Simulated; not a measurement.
Terminations of the (111) surface of germanium, measured from the surface 'H on every dangling bond'. Atoms come from or go to: Br: ½ Br2(g), Cl: ½ Cl2(g), Ge: germanium, H: ½ H2(g), I: ½ I2(g), P: black phosphorus, Si: silicon. ΔE is the energy of forming the row's surface from that one (negative: more stable at these reservoirs); the vacuum level's shift is aligned on the shared bottom. No zero-point or thermal terms. These are constructed structures in small cells; real faces may alloy, dewet or reconstruct in larger ones, and not all known structures of the face are among them. Slabs of about 15 Å with all that they carry, Fermi-Dirac smearing of 0.025 eV. Bottom of the slabs: built like the top, H on every dangling bond, free. Relaxed from the named starts with such symmetry as they have, on meshes of like density; energies extrapolated to zero smearing; no spin-orbit coupling, no U. Spin-polarised runs, if any, are marked in brackets, and their order is one that fits the cell; the others ran without spin. Where a second, spin-polarised start was run, the lower counts. A dash marks a value that is undefined for that row (no clear gap, or no work function of a gapped slab) or was not read reliably on its mesh.

All values below come from PBE (plane waves to 420 eV, PAW).

```tsv
surface	atoms added per 1x1	ΔE per 1x1 (eV)	shift of the vacuum level (eV)	work function (eV)
I on every dangling bond	-1 H, +1 I	-0.65	0.59	4.82
Cl on 3 of 4 dangling bonds, none on a one-bond Ge at depth 0.0 Å [spin start, no net moment]	+0.75 Cl, -1 H	-0.92	1.59	–
one Cl, on a one-bond Ge at depth 0.0 Å [spin start, no net moment]	+0.25 Cl, -1 H	(withheld)	1.01	5.53
Si on the surface atoms and those under them, H on every dangling bond	-2 Ge, +2 Si	(withheld)	-0.07	–
Si on one of 4 atoms under the surface, Cl on every dangling bond	+1 Cl, -0.25 Ge, -1 H, +0.25 Si	-1.36	1.68	–
Si on one of 4 surface atoms, no caps	-0.25 Ge, -1 H, +0.25 Si	0.76	0.25	4.72
Br on every dangling bond	+1 Br, -1 H	-1.10	1.22	–
Si on one of 4 atoms of the third shell, Cl on every dangling bond	+1 Cl, -0.25 Ge, -1 H, +0.25 Si	-1.36	1.66	–
Si on all surface atoms, H on every dangling bond	-1 Ge, +1 Si	(withheld)	-0.08	–
P on one of 4 atoms under the surface, H on every dangling bond [spin start, no net moment]	-0.25 Ge, +0.25 P	0.13	-0.26	–
Si on one of 4 atoms of the third shell, no caps (like top atoms buckled by 0.9 Å)	-0.25 Ge, -1 H, +0.25 Si	0.69	-0.06	4.25
Si on the surface atoms and those under them, no caps	-2 Ge, -1 H, +2 Si	(withheld)	0.18	4.56
```

Question: Fill in the missing entries.

Answer: 
- one Cl, on a one-bond Ge at depth 0.0 Å [spin start, no net moment], ΔE per 1x1 (eV): 0.09
- Si on the surface atoms and those under them, H on every dangling bond, ΔE per 1x1 (eV): 0.00
- Si on all surface atoms, H on every dangling bond, ΔE per 1x1 (eV): -0.06
- Si on the surface atoms and those under them, no caps, ΔE per 1x1 (eV): 1.09
